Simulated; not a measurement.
## Unnamed-code run on Y (P-3m1, 2 atoms in the cell): self-consistent single point

Level of theory: PBE (plane waves, PAW; the unnamed code).

The input file:

Unnamed-code input:
```yaml
crystal:
  lattice:
    - [1.819525, -3.151510, 0.000000]
    - [1.819525, 3.151510, 0.000000]
    - [0.000000, 0.000000, 5.712810]
  atoms:
    - { symbol: Y, position: [0.333333, 0.666667, 0.258752] }
    - { symbol: Y, position: [0.666667, 0.333333, 0.750000] }
basis:
  ecutwfc: 420.0 eV
kpoints:
  mp_grid: { grid: [10, 10, 6] }
hamiltonian:
  xc: pbe
  pseudopotentials: { kind: paw }
scf:
  occupations: { method: gaussian, width: 0.1 eV }
output:
  forces: true
  eigenvalues: true
  stress: true
```

Output, abridged:

```
WARN the atoms were moved onto the symmetric positions of the space group found under crystal.symmetry.tolerance 1.0e-5 (fractional …
WARN dft: RAYON_NUM_THREADS=1 ignored (pool sized by the plan → 1); use --threads N
Pseudopotentials: kind: paw
Pseudopotential: Y, paw, valence charge 11
Crystal: 2 atoms, lattice volume = 65.517 Å³
Basis set: ecut = 420 eV, 1255 PW (Γ), exchange–correlation on 50×50×80 points (8 copies of the dense FFT grid, shifted against one another)
Bands: 15, of which v1, the nominal top of the filled ones, is band 11 counted from 1 (10 counted from 0)
Symmetry: 12 space group operations
Space group: P-3m1 (ITA 164), of the structure as read, at distance tolerance 4.0e-5 Å
k-points: 72 of 600
Initial density: superposition of atomic densities (neutral atoms: chi_scale 0, normalization atom), corrected by the library's trained network
Initial wavefunctions: pseudopotential atomic-orbital guess
Eigensolver: davidson
Functional: x = pbe(κ = 0.804, μ = 0.2195149727645171), c = pbe(β = 0.06672455060314922)
SCF iter   1: F=—  HF=-7697.342560 eV  |F-HF|=—  |Δ(HF+E_count)|=         —  Δρ=1.69e-3  dr2=1.45e-3  ethr=1.77e-3  ⟨swp⟩=4.4  Hψ=4712  notcnv=0
all-band conjugate gradients solve this SCF's bands
preconditioner: auto → Kerker (q_TF=auto, 2.275 Å⁻¹)
SCF iter   2: F=—  HF=-7697.343027 eV  |F-HF|=—  |Δ(HF+E_count)|=   4.67e-4  Δρ=1.09e-3  dr2=5.98e-4  ethr=6.58e-6  ⟨swp⟩=2.1  Hψ=2379  notcnv=0
SCF iter   3: F=—  HF=-7697.343381 eV  |F-HF|=—  |Δ(HF+E_count)|=   3.54e-4  Δρ=2.39e-4  dr2=5.18e-5  ethr=2.72e-6  ⟨swp⟩=2.1  Hψ=1268  notcnv=0
SCF iter   4: F=—  HF=-7697.343366 eV  |F-HF|=—  |Δ(HF+E_count)|=   1.57e-5  Δρ=1.35e-4  dr2=8.83e-6  ethr=2.35e-7  ⟨swp⟩=2.4  Hψ=1523  notcnv=0
iter 5 did not close the SCF: its close was put off for the readings that it lacked (scf_convergence_deferred on its scf_iter line)
SCF iter   5: F=-7697.343365 eV  HF=-7697.343365 eV  |F-HF|=4.63e-8  |Δ(HF+E_count)|=   2.77e-7  Δρ=1.19e-5  dr2=5.24e-8  ethr=4.01e-8  ⟨swp⟩=2.2  Hψ=1726  notcnv=0
SCF iter   6: F=-7697.343365 eV  HF=-7697.343365 eV  |F-HF|=8.20e-9  |Δ(HF+E_count)|=   5.51e-8  Δρ=4.86e-6  dr2=1.27e-8  ethr=2.38e-10  ⟨swp⟩=2.1  Hψ=3597  notcnv=0
SCF 1 converged in 6 iterations: F = -7697.343365 eV  dr2 = 1.27e-8
SCF converged after 6 iterations
Free energy (F): -7697.343365 eV
Harris-Foulkes:  -7697.343365 eV  (|F-HF|=8.20e-9)
Internal energy: -7697.326818 eV  (E = F + TS)
E sigma→0 (E₀):  -7697.335092 eV
Entropy (-TS):   -0.016548 eV (-8.274 meV/atom)
Fermi energy:    9.362919 eV
--- Per-component energies (eV) ---
  E_band       = -242.954071
  E_kinetic    = 608.954755
  E_local      = -1227.446298  (includes V_loc(G=0)·N_el)
  E_nonlocal   = 100.270431
  E_hartree    = 389.397056
  E_xc         = -345.785966
  E_vxc        = -396.956057  (∫ρ·V_xc dr)
  E_paw        = -5650.726353  (= ΣΔE_a)
  E_vpaw       = -106.567317  (= ΣTr[D̂ρ^β])
  E_aug_tail   = 0.000007  (compensation charges beyond the density's cutoff)
  E_ewald      = -1571.990449
  E_smearing   = -0.016548  (= −TS)
  E_closure    = -0.000000  (closes the sum)
  Σ components = -7697.343365   (vs F -7697.343365, Δ=0.00e0)
--- Forces (eV/Å), atoms counted from 1 ---
  atom   1  Y     -0.00000000    -0.00000000    -0.18102945
  atom   2  Y      0.00000000     0.00000000     0.18102945
  max |Σ_I F_I| component: 0.00e0 eV/Å
--- Stress (GPa, compression-positive) ---
        0.382187      -0.000000       0.000000
       -0.000000       0.382187       0.000000
        0.000000       0.000000      -0.435068
  P = ⅓ Tr σ = 0.1098 GPa (1.098 kbar)
  The stress holds the Pulay correction. Without it, at fixed plane waves, as pw.x and ABINIT print it: P = 0.1060 GPa
--- Band table (eV; the first three rows and the last of 72) ---
  k-point 0: bands = ["-33.2808", "-33.2056", "-13.5730", "-13.0933", "-13.0933", "-13.0026", "-13.0026", "-12.9690", "4.7127", "7.5131", "10.2434", "11.1160", "11.1160", "11.4290", "11.7122"]
  k-point 1: bands = ["-33.2759", "-33.2106", "-13.5350", "-13.0874", "-13.0874", "-13.0115", "-13.0086", "-13.0086", "4.8933", "7.3779", "10.0980", "11.0250", "11.0250", "11.2551", "11.5686"]
  k-point 2: bands = ["-33.2627", "-33.2240", "-13.4303", "-13.1251", "-13.0714", "-13.0714", "-13.0247", "-13.0247", "5.4033", "6.8931", "10.0128", "10.8247", "10.9518", "10.9518", "11.2754"]
  k-point 71: bands = ["-33.2043", "-33.2030", "-13.4565", "-13.4545", "-13.3040", "-13.2804", "-13.0747", "-13.0714", "8.6362", "8.6617", "9.2838", "9.3500", "9.7665", "9.7983", "11.9669"]
```

The run converged in 6 iterations.

The starting cell has typed, rounded lattice constants, without a prior relaxation at this level. Its lattice was rescaled by up to half a per cent. One atom was moved a little off its site on purpose. The unnamed code's pressure includes its estimate of the finite-basis (Pulay) stress.
